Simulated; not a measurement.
A structure of (In,Ga)2O3 alloy cell Ga3InO6 (bixbyite start) off equilibrium:

```
CELL_PARAMETERS angstrom
     -4.81779     4.81964     4.81739
      4.81753    -4.81539     4.81289
      4.81441     4.81201    -4.81314
ATOMIC_POSITIONS crystal
  Ga 0.50807 0.99324 0.00453
  Ga 0.49521 0.50474 0.50137
  Ga 0.00746 0.50075 0.00473
  Ga 0.99115 0.00411 0.48966
  In 0.72378 0.47309 0.25546
  Ga 0.74857 0.27643 0.53054
  In 0.24850 0.21930 0.97008
  Ga 0.53279 0.76109 0.28472
  Ga 0.97234 0.25039 0.22130
  Ga 0.77605 0.03166 0.74888
  Ga 0.75157 0.78841 0.03405
  In 0.46531 0.24699 0.71106
  Ga 0.25476 0.71836 0.46631
  In 0.03368 0.74949 0.78535
  Ga 0.28549 0.53761 0.74592
  Ga 0.21328 0.95891 0.25133
  O  0.50805 0.21623 0.96284
  O  0.45531 0.21865 0.43958
  O  0.28302 0.00257 0.05741
  O  0.04404 0.48529 0.76655
  O  0.21562 0.27288 0.71744
  O  0.45784 0.48635 0.24185
  O  0.74926 0.22220 0.27896
  O  0.97404 0.95409 0.71145
  O  0.77311 0.74299 0.26273
  O  0.54704 0.55650 0.77260
  O  0.72807 0.98917 0.95464
  O  0.98019 0.51399 0.24089
  O  0.53620 0.78093 0.54992
  O  0.28256 0.77368 0.72675
  O  0.95276 0.72182 0.01021
  O  0.21237 0.94256 0.49033
  O  0.75377 0.52695 0.54300
  O  0.49084 0.76611 0.03916
  O  0.03279 0.27136 0.01221
  O  0.75605 0.03556 0.48611
  O  0.23025 0.45243 0.45941
  O  0.27646 0.73502 0.22630
  O  0.01047 0.05021 0.27156
  O  0.74189 0.26789 0.77283
```

Method: PBE (plane waves to 420 eV, PAW). Scalar-relativistic, without spin–orbit coupling. Its k-point mesh 3×3×3, Fermi–Dirac width 0.01 eV.

Problem. What forces act on the atoms (eV/Å, in the order given), and what is the pressure?

Solution. 
```json
[
 {"atom": "Ga1", "Fx": "0.113", "Fy": "-0.055", "Fz": "0.040"},
 {"atom": "Ga2", "Fx": "-0.055", "Fy": "0.003", "Fz": "0.077"},
 {"atom": "Ga3", "Fx": "-0.015", "Fy": "-0.012", "Fz": "-0.018"},
 {"atom": "Ga4", "Fx": "0.057", "Fy": "0.058", "Fz": "-0.004"},
 {"atom": "In5", "Fx": "0.023", "Fy": "0.093", "Fz": "-0.110"},
 {"atom": "Ga6", "Fx": "0.080", "Fy": "-0.032", "Fz": "0.049"},
 {"atom": "In7", "Fx": "-0.078", "Fy": "-0.064", "Fz": "-0.074"},
 {"atom": "Ga8", "Fx": "-0.075", "Fy": "0.119", "Fz": "-0.014"},
 {"atom": "Ga9", "Fx": "0.056", "Fy": "-0.122", "Fz": "0.028"},
 {"atom": "Ga10", "Fx": "0.018", "Fy": "0.075", "Fz": "0.082"},
 {"atom": "Ga11", "Fx": "0.107", "Fy": "0.012", "Fz": "0.000"},
 {"atom": "In12", "Fx": "-0.101", "Fy": "-0.216", "Fz": "0.036"},
 {"atom": "Ga13", "Fx": "-0.140", "Fy": "-0.002", "Fz": "-0.037"},
 {"atom": "In14", "Fx": "-0.053", "Fy": "0.202", "Fz": "-0.108"},
 {"atom": "Ga15", "Fx": "-0.005", "Fy": "0.025", "Fz": "0.025"},
 {"atom": "Ga16", "Fx": "-0.002", "Fy": "-0.029", "Fz": "-0.022"},
 {"atom": "O17", "Fx": "0.078", "Fy": "-0.096", "Fz": "0.114"},
 {"atom": "O18", "Fx": "0.050", "Fy": "0.105", "Fz": "-0.098"},
 {"atom": "O19", "Fx": "-0.063", "Fy": "-0.116", "Fz": "-0.087"},
 {"atom": "O20", "Fx": "0.032", "Fy": "-0.023", "Fz": "0.054"},
 {"atom": "O21", "Fx": "-0.027", "Fy": "0.144", "Fz": "0.067"},
 {"atom": "O22", "Fx": "-0.148", "Fy": "-0.012", "Fz": "-0.035"},
 {"atom": "O23", "Fx": "0.085", "Fy": "-0.034", "Fz": "-0.052"},
 {"atom": "O24", "Fx": "-0.033", "Fy": "0.038", "Fz": "-0.036"},
 {"atom": "O25", "Fx": "0.044", "Fy": "-0.012", "Fz": "-0.073"},
 {"atom": "O26", "Fx": "0.014", "Fy": "0.098", "Fz": "-0.111"},
 {"atom": "O27", "Fx": "0.045", "Fy": "0.000", "Fz": "0.116"},
 {"atom": "O28", "Fx": "-0.017", "Fy": "0.009", "Fz": "-0.141"},
 {"atom": "O29", "Fx": "-0.030", "Fy": "0.003", "Fz": "0.106"},
 {"atom": "O30", "Fx": "-0.025", "Fy": "-0.107", "Fz": "-0.051"},
 {"atom": "O31", "Fx": "0.026", "Fy": "-0.065", "Fz": "0.030"},
 {"atom": "O32", "Fx": "0.011", "Fy": "0.038", "Fz": "0.010"},
 {"atom": "O33", "Fx": "0.036", "Fy": "0.006", "Fz": "0.135"},
 {"atom": "O34", "Fx": "-0.078", "Fy": "0.085", "Fz": "0.019"},
 {"atom": "O35", "Fx": "-0.094", "Fy": "0.033", "Fz": "0.070"},
 {"atom": "O36", "Fx": "0.060", "Fy": "0.021", "Fz": "0.052"},
 {"atom": "O37", "Fx": "0.049", "Fy": "-0.078", "Fz": "0.026"},
 {"atom": "O38", "Fx": "0.032", "Fy": "0.044", "Fz": "-0.019"},
 {"atom": "O39", "Fx": "-0.069", "Fy": "-0.077", "Fz": "0.006"},
 {"atom": "O40", "Fx": "0.094", "Fy": "-0.060", "Fz": "-0.054"}
]
```

Pressure: -0.34 GPa.
